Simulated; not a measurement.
The reference is CaO in the rock salt structure (space group Fm-3m, No. 225; a = 4.8308 Å). Axes: x, y, z lie along the cube axes.

Computed with an electronic-structure code, PBE, PAW, cutoff 420 eV, scalar-relativistic without spin-orbit coupling.

Strains are applied to the cell and any free atomic positions relax; under biaxial strain the out-of-plane vector relaxes too.

One change was made to it. Results:

| quantity | base | after |
|---|---|---|
| band gap | 3.66 eV | 3.64 eV |
| valence-band top at Γ (three highest levels, from the VBM) | 0.00, 0.00, 0.00 eV | 0.00, -0.02, -0.02 eV |

Problem. Name the change that was made.
A) biaxial strain −2.50 %, plane normal [111], relaxed out of plane
B) biaxial strain +2.08 %, plane normal [111], relaxed out of plane
C) biaxial strain +0.42 %, plane normal [111], relaxed out of plane
D) biaxial strain +1.67 %, plane normal [111], relaxed out of plane

Solution. C, biaxial strain +0.42 %, plane normal [111], relaxed out of plane. For comparison, the band gap in the other runs: biaxial strain +1.67 %, plane normal [111], relaxed out of plane gives 3.60 eV; biaxial strain −2.50 %, plane normal [111], relaxed out of plane gives 3.59 eV; biaxial strain +2.08 %, plane normal [111], relaxed out of plane gives 3.59 eV.

Whether these cells are dynamically stable was not tested.
